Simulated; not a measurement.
The reference is Al2Au (space group Fm-3m, No. 225; relaxed with 0.1 eV smearing).

```xyz
3
Lattice="0.0000 3.0305 3.0305 3.0305 0.0000 3.0305 3.0305 3.0305 0.0000" Properties=species:S:1:pos:R:3 pbc="T T T"
Al     1.5153     1.5153     1.5153
Al     4.5458     4.5458     4.5458
Au     0.0000     0.0000     0.0000
```

Cartesian axes are those of the cell as printed.

Computed with PBE (PAW; 420 eV plane waves; spin-orbit coupling left out).

The change: tensile biaxial strain of 0.42 % in the plane normal to [111], as in epitaxy on a mismatched substrate; the out-of-plane cell vector and the atoms relax.

### Question
How does this affect the in-plane stress and out-of-plane strain?

### Answer
The mean in-plane stress (compression positive) amounts to -0.8 GPa; the out-of-plane strain comes out as -0.34 %.

Stability against distortions was not tested.
